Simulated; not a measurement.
Worked example: self-consistent single point of a (111) slab of Nb3Sn (cut from a parent of space group no. 223; 16 atoms in the cell).

Method: PBEsol, PAW files made with PBE (plane waves).

```yaml
crystal:
  lattice:
    - [7.41711, 0.00000, 0.00000]
    - [3.70856, 6.42341, 0.00000]
    - [0.00000, 0.00000, 21.37980]
  atoms:
    - { symbol: Nb, position: [0.03456, 0.17022, 0.44608] }
    - { symbol: Nb, position: [0.20122, 0.33689, 0.37418] }
    - { symbol: Nb, position: [0.95122, 0.83689, 0.37418] }
    - { symbol: Nb, position: [0.28456, 0.67022, 0.44608] }
    - { symbol: Nb, position: [0.70122, 0.58689, 0.37418] }
    - { symbol: Nb, position: [0.53456, 0.92022, 0.44608] }
    - { symbol: Nb, position: [0.70122, 0.83689, 0.58986] }
    - { symbol: Nb, position: [0.86789, 0.00356, 0.51797] }
    - { symbol: Nb, position: [0.61789, 0.50356, 0.51797] }
    - { symbol: Nb, position: [0.95122, 0.33689, 0.58986] }
    - { symbol: Nb, position: [0.36789, 0.25356, 0.51797] }
    - { symbol: Nb, position: [0.20122, 0.58689, 0.58986] }
    - { symbol: Sn, position: [0.95122, 0.58689, 0.48202] }
    - { symbol: Sn, position: [0.61789, 0.25356, 0.41014] }
    - { symbol: Sn, position: [0.61789, 0.25356, 0.62582] }
    - { symbol: Sn, position: [0.28456, 0.92022, 0.55392] }
```

Reference input (self-consistent single point, DFT, PBE, plane waves, PAW files): basis.ecutwfc = 420 eV; kpoints.mp_grid.grid = 4 4 1; hamiltonian.xc = pbe; hamiltonian.pseudopotentials = {kind: paw} (the program's default PAW files); scf.occupations.method = gaussian; scf.occupations.width = 0.2 eV; efield.axis = 3; efield.dipole_correction = true. This run's input differs from it in these lines:

Input:
```diff
@@ -28,3 +28,3 @@
 hamiltonian:
-  xc: pbe
+  xc: pbesol
   pseudopotentials:
```

Output, abridged:

```
SCF iter   1: F=—  HF=-77748.992976 eV  |F-HF|=—  |Δ(HF+E_count)|=         —  Δρ=4.75e-2  dr2=1.00e2  ethr=3.10e-3  p=0.000 e·Å  D=2.23e-8 V/Å  ΔV_dip=-0.00 eV  dr2_dipole=1.01e0  V_vac-E_F(+/−)=5.94/5.94 eV  ⟨swp⟩=9.2  Hψ=2479  notcnv=0
all-band conjugate gradients solve this SCF's bands
efield: sawtooth ramp at fractional position 0.9500 (placed from the atoms, in the widest stretch of the axis that holds none …
   [... lines left out ...]
SCF iter  11: F=—  HF=-77733.629254 eV  |F-HF|=—  |Δ(HF+E_count)|=   3.46e-7  Δρ=2.48e-6  dr2=1.39e-7  ethr=7.71e-10  p=-0.136 e·Å  D=-2.41e-2 V/Å  ΔV_dip=0.52 eV  dr2_dipole=6.65e-9  V_vac-E_F(+/−)=4.06/3.54 eV  ⟨swp⟩=3.2  Hψ=939  notcnv=0  defer=30
SCF iter  12: F=-77733.629255 eV  HF=-77733.629254 eV  |F-HF|=9.11e-9  |Δ(HF+E_count)|=   2.72e-8  Δρ=8.65e-7  dr2=2.14e-8  ethr=4.72e-11  p=-0.136 e·Å  D=-2.41e-2 V/Å  ΔV_dip=0.52 eV  dr2_dipole=2.58e-10  V_vac-E_F(+/−)=4.06/3.54 eV  ⟨swp⟩=17.8  [...]
SCF 1 converged in 12 iterations: F = -77733.629255 eV  dr2 = 2.14e-8
Free energy (F): -77733.629255 eV
Internal energy: -77733.293154 eV  (E = F + TS)
E sigma→0 (E₀):  -77733.461204 eV
Entropy (-TS):   -0.336101 eV (-21.006 meV/atom)
Fermi energy:    2.428813 eV
Dipole field:    D = -0.024119 V/Å  (p = -0.135767 e·Å, saw-weighted, corrected)
Work function:   Φ+ = 4.0568 eV   Φ− = 3.5412 eV
Levels:          The Fermi level and band energies are counted from a zero that moves with the ramp; work functions are not
--- Forces (eV/Å), atoms counted from 1 ---
  atom   1  Nb     0.61198702     0.56555162    -0.34728439
  atom   2  Nb    -0.25462185     0.82593625     1.60061035
  atom   3  Nb    -0.58797085    -0.63347712     1.60061035
  atom   4  Nb    -0.79577558     0.24722050    -0.34728439
   [... lines left out ...]
  atom  10  Nb     0.30779079     0.18404873    -1.19683651
  atom  11  Nb    -0.28674576     0.82673534     0.05829259
  atom  12  Nb    -0.31328627     0.17453027    -1.19683651
  atom  13  Sn     0.00000000     0.00000000    -0.06749250
  atom  14  Sn    -0.00000000     0.00000000    -0.47944898
  atom  15  Sn    -0.00000000     0.00000000    -0.15906115
  atom  16  Sn     0.00000000    -0.00000000     0.36150257
```

The run converged in 12 iterations. Against the reference run the largest force goes from 1.469 to 1.819 eV/Å.

The starting cell comes from a database of computed structures (which also holds hypothetical and non-ambient phases and stackings), without a prior relaxation at this level. The slab is cut from that crystal, and its faces are unrelaxed. Its lattice was rescaled in the plane by a random factor within 2.5 % of one. Spin polarisation is off. Forces in this geometry exceed 1 eV/Å.

Cost on one core of a shared machine: roughly 40 s.
